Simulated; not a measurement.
Unnamed-code run on a (110) slab of CsCl (cut from a parent of space group no. 225; 8 atoms in the cell): self-consistent single point.

Level of theory: LDA (PW92), default PAW files made with PBE (plane waves; the unnamed code).

```
CsCl
1.0
    6.99206     0.00000     0.00000
    0.00000     4.94413     0.00000
    0.00000     0.00000    21.41619
Cl Cs
4 4
Direct
  0.00000   0.75000   0.32686
  0.50000   0.25000   0.44229
  0.00000   0.75000   0.55771
  0.50000   0.25000   0.67314
  0.00000   0.25000   0.44229
  0.50000   0.75000   0.32686
  0.00000   0.25000   0.67314
  0.50000   0.75000   0.55771
```

Reference input (self-consistent single point, DFT, LDA (PW92), plane waves, default PAW files made with PBE): basis.ecutwfc = 420 eV; kpoints.mp_grid.grid = 3 5 1; hamiltonian.xc = lda; hamiltonian.pseudopotentials = {kind: paw} (the program's default PAW files); scf.occupations.method = fermi_dirac; scf.occupations.width = 0.05 eV. This run's input differs from it in these lines:

Unnamed-code input:
```diff
@@ -15,3 +15,3 @@
 basis:
-  ecutwfc: 420.0
+  ecutwfc: 210.0
 kpoints:
```

Output, abridged:

```
SCF iter   1: F=—  HF=-26208.518587 eV  |F-HF|=—  |Δ(HF+E_count)|=         —  Δρ=4.47e-3  dr2=1.85e-1  ethr=1.77e-3  ⟨swp⟩=15.2  Hψ=1457  notcnv=0
all-band conjugate gradients solve this SCF's bands
preconditioner: auto → Resta (q_TF=auto, 1.814 Å⁻¹)
SCF iter   2: F=—  HF=-26208.469189 eV  |F-HF|=—  |Δ(HF+E_count)|=   4.94e-2  Δρ=2.12e-3  dr2=1.32e-2  ethr=2.89e-4  ⟨swp⟩=3.0  Hψ=444  notcnv=0  defer=15
   [... lines left out ...]
SCF iter   4: F=—  HF=-26208.469243 eV  |F-HF|=—  |Δ(HF+E_count)|=   1.81e-4  Δρ=6.29e-5  dr2=4.08e-5  ethr=4.06e-6  ⟨swp⟩=2.0  Hψ=290  notcnv=0  defer=15
SCF iter   5: F=—  HF=-26208.469411 eV  |F-HF|=—  |Δ(HF+E_count)|=   1.68e-4  Δρ=2.61e-5  dr2=4.07e-6  ethr=6.37e-8  ⟨swp⟩=2.0  Hψ=419  notcnv=0  defer=15
SCF iter   6: F=—  HF=-26208.469412 eV  |F-HF|=—  |Δ(HF+E_count)|=   1.12e-6  Δρ=5.33e-6  dr2=2.20e-7  ethr=6.36e-9  ⟨swp⟩=2.0  Hψ=395  notcnv=0  defer=15
SCF iter   7: F=-26208.469412 eV  HF=-26208.469412 eV  |F-HF|=1.23e-9  |Δ(HF+E_count)|=   1.55e-7  Δρ=8.30e-7  dr2=8.41e-9  ethr=1.56e-10  ⟨swp⟩=14.2  Hψ=1142  notcnv=0
SCF 1 converged in 7 iterations: F = -26208.469412 eV  dr2 = 8.41e-9
Free energy (F): -26208.469412 eV
Internal energy: -26208.469412 eV  (E = F + TS)
E sigma→0 (E₀):  -26208.469412 eV
Fermi energy:    -0.350051 eV
--- Forces (eV/Å), atoms counted from 1 ---
  atom   1  Cl     0.00000000     0.00000000     0.28687889
  atom   2  Cl     0.00000000    -0.00000000    -0.18882324
  atom   3  Cl     0.00000000     0.00000000     0.18882324
  atom   4  Cl     0.00000000    -0.00000000    -0.28687889
  atom   5  Cs     0.00000000    -0.00000000    -0.16104759
  atom   6  Cs     0.00000000     0.00000000     0.31091860
  atom   7  Cs     0.00000000    -0.00000000    -0.31091860
  atom   8  Cs     0.00000000     0.00000000     0.16104759
--- Stress (GPa, compression-positive) ---
       -1.296220       0.000000      -0.000000
        0.000000      -0.559107      -0.000000
       -0.000000      -0.000000      -0.773356
  P = ⅓ Tr σ = -0.8762 GPa (-8.762 kbar)
  The stress holds the Pulay correction. Without it, at fixed plane waves, as pw.x and ABINIT print it: P = -2.5527 GPa
```

The run converged in 7 iterations. Against the reference run the free energy goes up by 227 meV/atom, the largest force hardly changes (0.315 to 0.311 eV/Å) and the gap on the mesh moves little (3.921 to 3.912 eV).

The starting cell comes from a database of computed structures (which also holds hypothetical and non-ambient phases and stackings), without a prior relaxation at this level. The slab is cut from that crystal, and its faces are unrelaxed. Its lattice was rescaled by up to half a per cent. Spin polarisation is off, though cut faces can carry moments; a gap of a slab can lie between surface states. The cutoff lies below the one recommended for these files.
